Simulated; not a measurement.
Input:

Host crystal: monolayer 1H WS2, with a band gap (PBE, scalar-relativistic without spin-orbit coupling).

End structure of O2 on monolayer 1H WS2, one in a 3x3 cell, started at the site 'bridge S-S (span 3.2 Å)':

```yaml
crystal:
  lattice:
    - [9.56220, 0.00000, 0.00000]
    - [-4.78110, 8.28111, 0.00000]
    - [0.00000, 0.00000, 22.50000]
  atoms:
    - { symbol: W, position: [0.11104, 0.22220, 0.50009] }
    - { symbol: W, position: [0.11103, 0.55555, 0.50004] }
    - { symbol: W, position: [0.11102, 0.88886, 0.50006] }
    - { symbol: W, position: [0.44437, 0.22221, 0.50007] }
    - { symbol: W, position: [0.44444, 0.55556, 0.50000] }
    - { symbol: W, position: [0.44438, 0.88886, 0.50005] }
    - { symbol: W, position: [0.77771, 0.22221, 0.50006] }
    - { symbol: W, position: [0.77773, 0.55550, 0.50007] }
    - { symbol: W, position: [0.77769, 0.88880, 0.50001] }
    - { symbol: S, position: [0.22217, 0.11103, 0.56969] }
    - { symbol: S, position: [0.22236, 0.44469, 0.56959] }
    - { symbol: S, position: [0.22215, 0.77774, 0.56967] }
    - { symbol: S, position: [0.55549, 0.11108, 0.56968] }
    - { symbol: S, position: [0.55548, 0.44445, 0.56968] }
    - { symbol: S, position: [0.55551, 0.77772, 0.56964] }
    - { symbol: S, position: [0.88860, 0.11088, 0.56961] }
    - { symbol: S, position: [0.88886, 0.44440, 0.56970] }
    - { symbol: S, position: [0.88880, 0.77775, 0.56968] }
    - { symbol: S, position: [0.22213, 0.11111, 0.43046] }
    - { symbol: S, position: [0.22212, 0.44437, 0.43042] }
    - { symbol: S, position: [0.22215, 0.77778, 0.43043] }
    - { symbol: S, position: [0.55548, 0.11110, 0.43045] }
    - { symbol: S, position: [0.55553, 0.44437, 0.43043] }
    - { symbol: S, position: [0.55548, 0.77778, 0.43040] }
    - { symbol: S, position: [0.88887, 0.11112, 0.43044] }
    - { symbol: S, position: [0.88881, 0.44440, 0.43043] }
    - { symbol: S, position: [0.88884, 0.77770, 0.43043] }
    - { symbol: O, position: [0.04475, 0.27700, 0.70961] }
    - { symbol: O, position: [0.14122, 0.22901, 0.71029] }
```

Set-up: 29 atoms; mesh 2x2x1; 0.01 eV smearing; dipole correction on; 1 atoms held, the rest relaxed; no symmetry held; spin-polarised from one start with parallel moments (other orders not tried), ending with about 2.0 μB a cell; orders that need a larger cell were not tried, no spin-orbit, no U. At the end no host atom lies within bonding distance. In D3-corrected PBE it is, or lies within 0.03 eV of, the lowest of the starts that converged.

A negative adsorption energy means that the adsorbate is more stable on the surface than in its reference.

Question: Give the adsorption energy against O2(g) at the level PBE with D3(BJ) dispersion.

Answer: -108 meV

Question: Estimate the change of the step from the bottom to the top vacuum level, against the clean slab that PBE with D3(BJ) dispersion returns for this input.

Answer: -0.007 eV
